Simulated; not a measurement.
A stack in vacuum: Pd-slab (3×3) on GaN-ML (√7×√7), twisted by 19.1° (the planes next to the gap being Ga/N below and Pd above; GaN-ML a predicted or substrate-bound sheet, here free; layers strained to one cell); the local minimum reached from a close start with half of the Pd atoms held in-plane, and another start can end elsewhere.

Calculation: PBE+D3(BJ) (plane waves to 420 eV, PAW). No spin–orbit coupling. Its k-point mesh 5×5×1, Fermi–Dirac width 0.05 eV. A dipole correction is on.

Predict its spacing, binding and band alignment.


- height from the sheet's topmost atom to the lowest Pd atom (both faces are buckled) = 2.13 Å
- step of the vacuum level across the stack (top less bottom) = +0.30 eV
- in-plane strain of Pd-slab against the same thin slab relaxed alone = +4.6 %
- interaction energy of the frozen layers = -123.1 meV/Å²
- interaction energy without the D3 term at this geometry = -72.4 meV/Å²
- work functions of the lower and upper faces = 4.89 and 5.19 eV
- estimate of the barrier from a rigid shift of the sheet's edges = withheld, since binding this strong or this close can mix the sheet's bands with the metal's
- work function of the Pd-slab alone, strained and frozen as in the stack = 5.23 eV
- electron barrier by the Schottky–Mott rule, from the layers frozen as in the stack = 2.35 eV (more than the frozen sheet's PBE gap of 1.96 eV, so the rule puts the Fermi level below the sheet's valence band edge, and this is no working barrier)
